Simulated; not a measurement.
Start from Sr₃SbN in the anti-perovskite structure (space group Pm-3m, No. 221; a cell from a computed database, its experimental status unchecked).

```yaml
crystal:
  lattice:
    - [5.13149, 0.00000, 0.00000]
    - [0.00000, 5.13149, 0.00000]
    - [0.00000, 0.00000, 5.13149]
  atoms:
    - { symbol: Sr, position: [0.00000, 0.50000, 0.50000] }
    - { symbol: Sr, position: [0.50000, 0.00000, 0.50000] }
    - { symbol: Sr, position: [0.50000, 0.50000, 0.00000] }
    - { symbol: Sb, position: [0.00000, 0.00000, 0.00000] }
    - { symbol: N, position: [0.50000, 0.50000, 0.50000] }
```

Cartesian axes are those of the cell as printed.

Level of theory: PBEsol, PAW, 420 eV (scalar-relativistic without spin-orbit coupling).

Base values:

- Valence-band top at Γ: 0.00, 0.00, 0.00 eV
- Band gap: 0.18 eV

One thing is altered: biaxial strain −0.45 %, plane normal [111], relaxed out of plane (Cartesian); in-plane vectors clamped, the third vector and the atoms free.

Q: Predict the new energy relative to the base, valence-band top at Γ, out-of-plane strain, band gap and in-plane stress.

A: The energy goes up by 0.4 meV/atom; the valence-band top at Γ (three highest levels, from the VBM) goes from 0.00, 0.00, 0.00 eV to 0.00, 0.00, -0.01 eV; the out-of-plane strain is +0.21 %; the band gap shrinks by 0.02 eV (0.18 eV → 0.16 eV); the mean in-plane stress (compression positive) amounts to +0.5 GPa.

Spin-orbit coupling, missing from the scalar runs, can matter with Sb. No phonon test of stability was made. A zero or small gap of Sr3SbN can be the functional's error rather than a property of the material.
